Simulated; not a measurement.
Nb on the Si site (Nb_Si) in 4H silicon carbide: one set of geometries, relaxed with PBE, evaluated (PAW, plane waves to 420 eV, 500 eV under r2SCAN) with PBE, r2SCAN.

Details: 96-site cell; 2×2×2 shifted k-points; start: the Si(h) site; charged states image-corrected; not converged in cell size; flagged in the runs: a host whose relaxation on this sampling wasn't shown to rest, a strain field that reaches the edge of the cell.

```
quantity                                                     PBE  r2SCAN
-----------------------------------------------------  ---------  ------
host gap (eV)                                               2.23    2.59
ε(+1/0) above the VBM (eV)                                  1.64    1.78
ε(0/−1) above the VBM (eV)                             not bound    2.42
neutral formation energy against bcc Nb, silicon (eV)       3.43    3.28
largest moment on one atom at charge 0 (μB)                 0.33    0.37
```

PBE narrows the gap by 0.36 eV against r2SCAN, the highest level run, and puts ε(+1/0), the one level bound in both, 0.14 eV closer to the valence-band maximum.

"Not bound" means that the level comes out at the conduction-band edge and is filled only in part, so that no level in the gap can be given. The added electron still sits partly on Nb: under PBE the moment there grows from 0.33 μB at charge 0 to 0.60 μB at charge −1.

PBE gives no ε(0/−1) level in the gap, where r2SCAN does.

The program is an electronic-structure code.
